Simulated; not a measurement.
# One structure in several materials: (10-10) film, 7 layers, bare

Computed with PBE (plane waves to 420 eV, PAW).

Model cells with vacuum, each cut from its own PBE crystal and relaxed in the symmetry of the start; in-plane lattice held, smallest surface cell. Spin was allowed only where a name says so.

Spin-orbit coupling is left out.

```
material                                 gap (eV)
---------------------------------------  --------
AlN (wurtzite)                               2.74
SiC (wurtzite, 2H)                              ?
GaN (wurtzite)                               1.52
BN (wurtzite, the less common polytype)         ?
```

Task: Fill in the missing entries.

Result: 
- SiC (wurtzite, 2H), gap (eV): 1.55
- BN (wurtzite, the less common polytype), gap (eV): 3.84
